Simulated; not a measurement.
## Parameter sweep on SrAl₂Ge₂ (P-3m1, 5 atoms in the cell)

```yaml
crystal:
  lattice:
    - [4.22796, 0.00000, 0.00000]
    - [-2.11398, 3.66152, 0.00000]
    - [0.00000, 0.00000, 7.47074]
  atoms:
    - { symbol: Sr, position: [0.00000, 0.00000, 0.00000] }
    - { symbol: Al, position: [0.66667, 0.33333, 0.37612] }
    - { symbol: Al, position: [0.33333, 0.66667, 0.62388] }
    - { symbol: Ge, position: [0.66667, 0.33333, 0.72595] }
    - { symbol: Ge, position: [0.33333, 0.66667, 0.27405] }
```

Base run A: PBEsol, default PAW files made with PBE run with an electronic-structure code, self-consistent single point.

Its settings: kpoints.mp_grid.grid = 6 6 3; hamiltonian.xc = pbesol; hamiltonian.pseudopotentials = {kind: paw} (the program's default PAW files); scf.occupations.method = cold; scf.occupations.width = 0.272 eV.

The starting cell comes from a database of computed structures (which also holds hypothetical and non-ambient phases and stackings), without a prior relaxation at this level. The program's pressure includes its estimate of the finite-basis (Pulay) stress.

ΔF is the free energy per atom less that of run A. 

Run A gave: pressure (GPa) -0.88; largest force (eV/Å) 0.143; TS (meV/atom) -0.4.

Runs:
- B: scf.occupations.width = 0.002 eV
- C: scf.occupations.width = 0.01 eV
- D: scf.occupations.width = 0.025 eV
- E: scf.occupations.width = 0.05 eV
- F: scf.occupations.width = 0.1 eV
- G: scf.occupations.width = 0.15 eV
- H: scf.occupations.width = 0.2 eV
- I: scf.occupations.width = 0.3 eV
- J: scf.occupations.width = 0.5 eV

**Question.** What does run C change against A?

**Answer.** The free energy goes down by 1.0 meV/atom, the pressure moves little (-0.88 to -0.89 GPa) and the largest force moves little (0.143 to 0.146 eV/Å).

**Question.** What does run D change against A?

**Answer.** The free energy falls by 1.1 meV/atom, the pressure stays at -0.88 GPa and the largest force goes from 0.143 to 0.147 eV/Å.

**Question.** What does run F change against A?

**Answer.** The free energy stays essentially unchanged (within 1 meV/atom), the pressure hardly changes (-0.88 to -0.87 GPa) and the largest force goes from 0.143 to 0.153 eV/Å.

| run | ΔF (meV/atom) | pressure (GPa) | largest force (eV/Å) | TS (meV/atom) |
|---|---|---|---|---|
| A | 0.00 | -0.88 | 0.143 | -0.4 |
| B | -1.04 | -0.89 | 0.142 | 0.0 |
| C | -1.04 | -0.89 | 0.146 | 0.0 |
| D | -1.05 | -0.88 | 0.147 | 0.0 |
| E | -1.06 | -0.88 | 0.149 | 0.0 |
| F | -0.80 | -0.87 | 0.153 | -0.8 |
| G | -0.44 | -0.88 | 0.152 | -1.0 |
| H | -0.18 | -0.88 | 0.149 | -0.8 |
| I | 0.04 | -0.88 | 0.140 | -0.4 |
| J | 1.48 | -0.91 | 0.138 | -9.5 |

Left out of this page: 1 run of the series unsound by tests on forces, stress, charge or solver warnings.

Keys are those of the program.
